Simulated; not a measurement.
Consider this model of amorphous In10Ga10Zn5O35.

```
Ga2In2ZnO7
1.0
    9.12024     0.00000     0.00000
    0.00000     9.12024     0.00000
    0.00000     0.00000     9.12024
In Ga Zn O
10 10 5 35
Direct
  0.91947   0.13859   0.14898
  0.43812   0.57937   0.70263
  0.19614   0.17645   0.89185
  0.18073   0.90510   0.16960
  0.69589   0.68983   0.93762
  0.10269   0.82968   0.82375
  0.25195   0.32477   0.23128
  0.09375   0.02911   0.50778
  0.20313   0.67095   0.42497
  0.55221   0.30369   0.93862
  0.88117   0.46217   0.33013
  0.43411   0.94588   0.77318
  0.33643   0.61942   0.05233
  0.12478   0.36842   0.60414
  0.49308   0.89631   0.43073
  0.03925   0.50255   0.01226
  0.51021   0.23265   0.61811
  0.82292   0.77787   0.28658
  0.77122   0.83528   0.63453
  0.59544   0.22228   0.28892
  0.55258   0.96503   0.08561
  0.80387   0.07610   0.84057
  0.52719   0.54538   0.35200
  0.81871   0.22440   0.55553
  0.86487   0.53116   0.70267
  0.73332   0.83396   0.10807
  0.48411   0.03040   0.59181
  0.39955   0.34220   0.74810
  0.97307   0.95253   0.28337
  0.47780   0.31806   0.15657
  0.38663   0.81205   0.11711
  0.67125   0.63099   0.69852
  0.52695   0.33911   0.44863
  0.72058   0.57391   0.27586
  0.79461   0.24287   0.33412
  0.21099   0.01012   0.71659
  0.70477   0.84803   0.44311
  0.17241   0.13500   0.12799
  0.98862   0.65233   0.33376
  0.99462   0.01516   0.93985
  0.88753   0.03223   0.61676
  0.21617   0.54673   0.61262
  0.50972   0.55045   0.95008
  0.42477   0.08575   0.92564
  0.05022   0.30702   0.77923
  0.12453   0.70280   0.02436
  0.34242   0.76602   0.80546
  0.86559   0.53178   0.91866
  0.71637   0.15612   0.03490
  0.99929   0.37923   0.17851
  0.65886   0.90130   0.80461
  0.51408   0.03669   0.28489
  0.23060   0.43014   0.00053
  0.68623   0.24553   0.73149
  0.44386   0.70061   0.48500
  0.31735   0.54746   0.26090
  0.92456   0.41651   0.53271
  0.24898   0.89726   0.39922
  0.17744   0.24263   0.45029
  0.95183   0.74158   0.67790
```

Methods: PBE, scalar-relativistic without spin-orbit coupling; r2SCAN, scalar-relativistic without spin-orbit coupling; HSE06, scalar-relativistic without spin-orbit coupling. Neutral PBE cell, which sets geometry, pressure and energy: sampling: a 2×2×2 Γ-centred mesh; Fermi-Dirac width 0.02 eV; no spin polarisation. Exact exchange is cut at the faces of this 9 Å cell, which leaves hybrid gaps a finite-size error.

A CHGNet melt-quench gave the starting glass, which DFT then relaxed. O atoms were pushed apart under 1.9 Å during the dynamics, to hinder bonds among them. The hot cell started wider than the set density and was brought back towards it in steps. It is the lowest in DFT energy of 2 quenches. It is a model cell: composition and starting density were chosen by hand, and all elements were melted together. No dispersion term was used. Its density started from a set value of 5.93 and ended at 5.98 g/cm³. The simulated quench (nominally 190 K/ps over its main leg) is rapid and tends to freeze in more defects than a deposited or slowly cooled glass has. Values belong to this one cell and scatter from quench to quench. The volume was free in the relaxation, at fixed shape.

**Question.** Give the pressure, the energy against reference phases and the spacing of the highest filled and lowest empty levels.

**Answer.** 
```yaml
Pressure on a 2×2×2 Γ-centred mesh: 0.12 GPa
Largest force and stress component on that mesh (the relaxation ran on the zone centre alone): 0.08 eV/Å and 2.2 GPa
Energy relative to spinel ZnGa2O4 + bixbyite In2O3 (lowest mix at this level among the phases computed, not always the ambient ones): 0.171 eV/atom
Level gap on a 2×2×2 Γ-centred mesh (PBE): 0.81 eV
Level gap at the zone centre (PBE): 0.80 eV
Level gap at the zone centre (r2SCAN): 1.27 eV
Level gap at the zone centre (HSE06): 2.37 eV
Distance between the nearest levels spread over more than a fifth of the atoms or a third of the atoms of their main element (six at least) (PBE, zone centre): 0.92 eV
```

**Question.** At PBE and the zone centre, how localised are the states just below and above the Fermi level (participation number: the atoms over which a state spreads)?

**Answer.** The highest filled state is spread over 10.0 atoms' worth, largest on O41, with weights by element (charge in smoothed Voronoi cells) O 0.84, Zn 0.13, In 0.02. The lowest empty state is spread over 54.6 atoms' worth, largest on In8, with weights by element (charge in smoothed Voronoi cells) O 0.52, In 0.26, Ga 0.14.

At PBE the levels at the filled edge of the gap are localised (band-tail or defect states).

Cut-offs for bonds: In-In 3.12 Å, In-Ga 2.90 Å, In-Zn 2.90 Å, In-O 2.60 Å, Ga-Ga 2.68 Å, Ga-Zn 2.68 Å, Ga-O 2.38 Å, Zn-Zn 2.68 Å, Zn-O 2.26 Å, O-O 1.58 Å. Two cations that share two anions don't count as bonded, nor two that share one unless they lie closer than In-In 3.04 Å, In-Ga 2.82 Å, In-Zn 2.82 Å, Ga-Ga 2.61 Å, Ga-Zn 2.61 Å, Zn-Zn 2.61 Å.

Added carriers, by the program with PBE, scalar-relativistic without spin-orbit coupling on the zone centre alone. Charged cells keep the cell fixed and stand in a uniform background, with no image correction, at a width of 0.01 eV; where the count is odd the moment is locked at 1 μB, unless the neutral cell bore moments. Each starts from the undistorted neutral geometry alone. PBE's self-interaction favours spread-out carriers, so it can miss traps that a hybrid finds.

**Question.** What happens at PBE when the cell takes an extra electron and the atoms relax?

**Answer.** Relaxation lowers the charged cell by 0.01 eV. The largest moves are O31 0.02 Å, O58 0.02 Å, O45 0.02 Å, O28 0.02 Å. The level that holds the added charge spreads over 54.5 atoms' worth, most on In8 (weight 0.04): a carrier spread over the cell. No bond crosses its cut-off with a change of over 0.15 Å (metal-metal contacts aside). Made neutral again at that geometry, the cell lies +0.01 eV from the neutral start.

**Question.** What happens at PBE when the cell takes a hole and the atoms relax?

**Answer.** Relaxation lowers the charged cell by 0.16 eV. The largest moves are In3 0.28 Å, O40 0.18 Å, O49 0.17 Å, O38 0.15 Å. The level that was emptied spreads over 7.4 atoms' worth, most on O40 (weight 0.28): a partly localised carrier. Bonds broken: In3-O40. Bonds formed: In3-O28. Made neutral again at that geometry, the cell lies +0.33 eV from the neutral start (a closed shell was imposed there, with levels 0.13 eV apart, so this is an upper bound).
